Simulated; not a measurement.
## CoSi, element substitutions

Base system: CoSi (space group P2_13, No. 198; a = 4.431 Å; non-magnetic).

Each row replaces one element on all its sites; cell and atoms are relaxed.

Method: DFT with PBE, PAW potentials and a 420 eV plane-wave cutoff, scalar-relativistic without spin-orbit coupling.

### Question
Only one of these changes the space group of the base. Which?
A. Co → Hg
B. Si → Tl
C. Si → Pd

### Answer
A, Co → Hg. Computed: Si → Pd: P2_13 (No. 198); Co → Hg: Fm-3m (No. 225); Si → Tl: P2_13 (No. 198)

The magnetic state is the one reached from the starting moments; the real material's order can differ, and small cells can't hold many antiferromagnetic ones. No phonon test of stability was made. As relaxed here, CoPd, HgSi and TlCo are hypothetical phases, not in the database extracts checked. Starting moments died away, wholly or in part, for the base; another magnetic solution may exist. Spin-polarised in the final run: CoPd and TlCo; the other runs are not.
